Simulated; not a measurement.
Relaxation of the outer planes of the (0001) surface of TiB2 in its 1x1 cell (cut with top plane Ti, bottom plane Ti), outermost plane spacing 1.61 Å in the ideal cut (one of several cuts of this face), with 1 Ti a cell over the bulk's ratio.

Level of theory: PBE (plane waves to 420 eV, PAW).

Model: 10-atom slab, B6Ti4, 9.7 Å thick at the start (thin: gaps and levels are the slab's own), 14x14x1 mesh, Fermi-Dirac 0.1 eV, dipole correction, all atoms relaxed; symmetry of the start imposed; no spin, no spin-orbit, no U.

```
plane  atoms  bulk spacing to the next (Å)  relaxed spacing (Å)  change (%)  rumpling (Å)
-----  -----  ----------------------------  -------------------  ----------  ------------
1         Ti                         1.612           (withheld)  (withheld)          0.00
2        2 B                         1.612                1.621         0.6          0.00
```

Question: Some entries are withheld; supply them.

Answer: 
- 1, relaxed spacing (Å): 1.534
- 1, change (%): -4.8
